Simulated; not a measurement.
# Effect of W → Re on hypothetical P4_2/mnm WTe2

The reference is WTe$_{2}$ (space group P4_2/mnm, No. 136; a = 6.5963 Å, c = 3.5775 Å; a hypothetical phase, not in the database extracts checked).

It is then changed as follows: Re takes the place of W on all its sites; the structure is relaxed again.

Level of theory: Kohn–Sham DFT with the PBEsol functional, run with PAW and 420 eV plane waves, no spin-orbit coupling, earlier PAW set. k-mesh 8×8×11 (Γ-centred); smearing 0.05 eV (Fermi–Dirac), for the changed cell.

```
quantity                                     base             changed        shift
-----------------------------  ------------------  ------------------  -----------
density                                9.37 g/cm³          9.63 g/cm³  +0.26 g/cm³
lattice parameter a                       6.596 Å             6.103 Å    -0.4938 Å
c/a ratio                                   0.542               0.670      +0.1273
space group                    P4_2/mnm (No. 136)  P4_2/mnm (No. 136)            –
shortest interatomic distance             2.659 Å             2.637 Å    -0.0214 Å
band gap                                     zero                zero            –
```

No phonon test of stability was made. As relaxed here, ReTe2 is a hypothetical phase, not in the database extracts checked. The final runs are not spin-polarised. ReTe2 changed shape or symmetry markedly on relaxing and may have left the parent's structure type. ReTe2 and WTe2 have a high density of states at the Fermi level and may be magnetic at this level.
